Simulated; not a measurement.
**AlN under load (space group F-43m): band-edge transport data**

Here is the system:

```xyz
2
Lattice="0.0000 2.2060 2.2060 2.2060 0.0000 2.2060 2.2060 2.2060 0.0000" Properties=species:S:1:pos:R:3 pbc="T T T"
Al     0.0000     0.0000     0.0000
N      1.1030     1.1030     1.1030
```

Computed with r2SCAN with spin-orbit coupling, rigid bands (plane waves, PAW). Condition of this run: hydrostatic pressure of -4.5 GPa (compression positive) (the target of the relaxation). How the cell was made: cell and atoms relaxed with PBEsol, then loaded as said.

```
Property                                                                                                                                                      Result
---------------------------------------------------------------------------------------------------------------------------------------  ---------------------------
band gap                                                                                                                                                     3.91 eV
electron conductivity mass (300 K, dilute)                                                                                                                   0.38 mₑ
hole conductivity mass (300 K, dilute)                                                                                                                       1.44 mₑ
effective density of states N_c (300 K)                                                                                                                  1.8e19 cm⁻³
effective density of states N_v (300 K)                                                                                                                  4.9e20 cm⁻³
density-of-states mass, electrons                                                                                                                            0.81 mₑ
density-of-states mass, holes                                                                                                                                 7.2 mₑ
Seebeck coefficient, n-type 1e19 cm⁻³, 300 K                                                                                                               -270 μV/K
best n-type power factor at 300 K for τ = 10 fs (best axis; densities from 1e16 to 1e21 cm⁻³ tried, whether or not they can be reached)  7.7 μW/(cm·K²) at 1e20 cm⁻³
Seebeck coefficient, p-type 1e19 cm⁻³, 300 K                                                                                                                542 μV/K
```

Rigid bands; masses and Seebeck coefficients take one relaxation time τ for all states and one kind of carrier; polarons and phonon drag are left out. Geometry: cell and atoms relaxed with PBEsol.

AlN under load (space group F-43m) is not the form stable at room temperature and pressure; it is a metastable, high-pressure, high- or low-temperature or hypothetical form.
